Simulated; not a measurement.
monolayer 1T PtS2: the defect Sn_Pt

Computed with PBE, PAW (plane waves to 420 eV). Cell and caveats: 48-site cell; 3×3×1 Γ-centred k-points; start: the Pt site; no spin–orbit coupling; finite-size errors of tenths of an eV.

Neighbours after relaxation, in Å: of the Sn atom: S 2.58, S 2.58, S 2.58, S 2.58, S 2.58, S 2.58.

Formation energies E_f are those of the neutral cell. Chemical conditions: Pt-richest allowed (Δμ(Pt) = -0.63 eV, Δμ(Sn) = -0.71 eV, bounded by PtS (P4_2/mmc), orthorhombic SnS; only phases computed here count, gases as isolated molecules at 0 K); S-rich (Δμ(Pt) = -1.14 eV, Δμ(Sn) = -1.21 eV, bounded by SnS2 (P-3m1); only phases computed here count, gases as isolated molecules at 0 K). Reference phases: Pt: fcc Pt, Sn: beta tin.

```csv
charge,moment (μB),point group,largest move off a lattice site (Å),"E_f, Pt-richest allowed (eV)","E_f, S-rich (eV)"
0,not spin-polarised,D3d,0.18,-0.27,-0.27
```

Point groups are those of the whole cell at tolerances of 0.03 and 0.1 Å ("near" where only the looser one holds); none is given for unsettled states.

All states together cost roughly 50 core-minutes.
